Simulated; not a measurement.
## PBE against r2SCAN: LiNbO3, pressure 1.5 GPa

Take LiNbO3 (space group R-3c, No. 167; a = 5.223 Å, c = 13.795 Å (hexagonal axes)) as the base.

(Cell as relaxed with PBE.)

Levels (PAW): PBE (420 eV, spin-orbit coupling left out); r2SCAN (500 eV, spin-orbit coupling left out).

Each level relaxes its own structure.

| base | PBE | r2SCAN |
|---|---|---|
| volume per atom | 10.86 Å³ | 10.62 Å³ |
| lattice parameter a | 5.223 Å | 5.185 Å |
| band gap | 2.50 eV | 2.97 eV |

Modification: cell and atoms relaxed at a pressure of 1.5 GPa.

```tsv
quantity	PBE	r2SCAN
valley order (the lowest conduction-band minima on the path, energy above the VBM, named in the base's zone)	F (1/2, 0, 1/2) 2.54 eV; Γ 2.59 eV	?
volume per atom	10.75 Å³	?
smallest direct gap	2.64 eV	?
```

Predict the r2SCAN column.


- valley order (the lowest conduction-band minima on the path, energy above the VBM, named in the base's zone), r2SCAN: F (1/2, 0, 1/2) 3.01 eV; Γ 3.06 eV
- volume per atom, r2SCAN: 10.53 Å³
- smallest direct gap, r2SCAN: 3.11 eV

Both order the valleys alike; PBE's volume per atom lies 0.229 Å³ above r2SCAN's (2.2 %); PBE's smallest direct gap lies 0.47 eV below r2SCAN's. Neither level is exact; r2SCAN is the comparison here, not a measurement.

Load acts through the strain it causes; cell and atoms are relaxed under it. No phonon test of stability was made.
